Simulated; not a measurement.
The parent structure is a hypothetical YNbN3 crystal, made by putting these elements on the sites of a known structure type (space group R3c, No. 161; weakly magnetic (sensitive to the mesh)).

```
CELL_PARAMETERS angstrom
      2.81552     1.62554     4.76900
     -2.81552     1.62554     4.76900
      0.00000    -3.25108     4.76900
ATOMIC_POSITIONS crystal
  Y  0.27405 0.27405 0.27405
  Y  0.77405 0.77405 0.77405
  Nb 0.50356 0.50356 0.50356
  Nb 0.00356 0.00356 0.00356
  N  0.14797 0.72418 0.33192
  N  0.72418 0.33192 0.14797
  N  0.33192 0.14797 0.72418
  N  0.83192 0.22418 0.64797
  N  0.64797 0.83192 0.22418
  N  0.22418 0.64797 0.83192
```

Cartesian axes are those of the cell as printed.

(Cell as relaxed with PBE.)

Levels (PAW): PBE (420 eV, without spin-orbit coupling); PBEsol (420 eV, without spin-orbit coupling).

Each level relaxes its own structure.

```csv
base,PBE,PBEsol
volume per atom,13.10 Å³,12.65 Å³
lattice parameter a,563.1 pm,558.6 pm
band gap,zero,zero
largest site moment,0.26 μB,0.25 μB
```

Perturbation: the cell is compressed by 2.73 % along y with no lateral relaxation; the atoms relax in the strained cell.

```csv
quantity,PBE,PBEsol
shortest interatomic distance,196.1 pm,195.4 pm
energy relative to the base (free energy F),+9.2 meV/atom,+9.7 meV/atom
"pressure (mean of the normal stresses, compression positive)",5.5 GPa,6.1 GPa
```

PBE's shortest interatomic distance lies 0.7 pm above PBEsol's (0.4 %); PBE's energy relative to the base lies 0.5 meV/atom below PBEsol's; PBE's pressure lies 0.6 GPa below PBEsol's. Neither level is exact; PBEsol is the comparison here, not a measurement.

The magnetic state is the one reached from the starting moments; another order may lie lower, and small cells can't hold many antiferromagnetic ones. Without a gap, meshes like the base's 10×10×10 leave anisotropic stresses uncertain by several tenths of a GPa, and small strain energies with them. Whether these cells are dynamically stable was not tested.
